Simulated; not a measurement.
The reference is SnO$_{2}$ in the rutile structure (space group P4_2/mnm, No. 136).

```
CELL_PARAMETERS angstrom
      4.82763     0.00000     0.00000
      0.00000     4.82763     0.00000
      0.00000     0.00000     3.23793
ATOMIC_POSITIONS crystal
  Sn 0.50000 0.50000 0.50000
  Sn 0.00000 0.00000 0.00000
  O  0.30660 0.30660 0.00000
  O  0.69340 0.69340 0.00000
  O  0.80660 0.19340 0.50000
  O  0.19340 0.80660 0.50000
```

Cartesian axes are those of the cell as printed.

Calculations: PBE, PAW, 420 eV (no SOC), earlier PAW set.

Perturbation: the cell is stretched by 1.40 % along y with no lateral relaxation; the atoms relax in the strained cell.

Question: Predict the stress tensor and what it implies for the stiffness.

Answer: Stress of the strained cell less that of the base (GPa, compression positive):
```
  -1.82    0.00    0.00
   0.00   -2.84    0.00
   0.00    0.00   -1.71
```

Then −Δσ_ii/ε with ε = 0.0140 gives secant stiffness values (nonlinear terms included at this strain): C22 ≈ 203 GPa, C12 ≈ 130 GPa and C23 ≈ 122 GPa.

No phonon test of stability was made. The base started in Pnnm and relaxed to P4_2/mnm at this level.
